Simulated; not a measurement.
A structure of hcp Ti (0 0 1) on rock-salt MgO (1 1 1) (film strained to the substrate, faces as cut) off equilibrium:

```xyz
15
Lattice="3.0078 0.0000 -0.0014 1.5039 2.6048 -0.0003 -0.8890 -0.2132 24.5317" Properties=species:S:1:pos:R:3 pbc="T T T"
Mg     2.0766     0.5305     1.2899
Mg     3.6017     1.3920     3.8129
Mg     2.0978     2.2610     6.2540
Mg     2.0968     0.5249     8.7050
Mg     0.5926     1.3931    11.1469
Mg     2.1040     2.2567    13.6722
O      2.0989     2.2601     2.6128
O      2.0980     0.5241     5.0452
O      0.5934     1.3930     7.4794
O      2.0966     2.2614     9.9131
O      2.0971     0.5245    12.3475
Ti     1.1069     1.0955    16.4346
Ti    -0.3847     0.2197    18.5849
Ti     1.1208     1.0861    20.9057
Ti    -0.3644     0.2183    23.0496
```

Method: PBE (plane waves to 420 eV, PAW). No spin–orbit coupling; the runs are not spin-polarised. Its k-point mesh 12×12×1, Fermi–Dirac width 0.05 eV.

Problem. What forces act on the atoms (eV/Å, in the order given), and what is the pressure?

Solution. 
```
atom      Fx      Fy      Fz
----  ------  ------  ------
Mg1    0.012   0.032   0.071
Mg2   -0.002   0.003   0.105
Mg3   -0.001   0.000   0.167
Mg4    0.001   0.000  -0.170
Mg5    0.003  -0.002  -0.109
Mg6    0.004  -0.002  -0.103
O7    -0.040   0.056  -0.650
O8    -0.001   0.003  -0.198
O9     0.000   0.000   0.007
O10   -0.001   0.001   0.205
O11   -0.025   0.014   0.632
Ti12   0.028  -0.017  -0.646
Ti13  -0.004   0.001   0.129
Ti14   0.021  -0.004  -0.166
Ti15   0.005  -0.084   0.726
```

Pressure: -0.92 GPa.
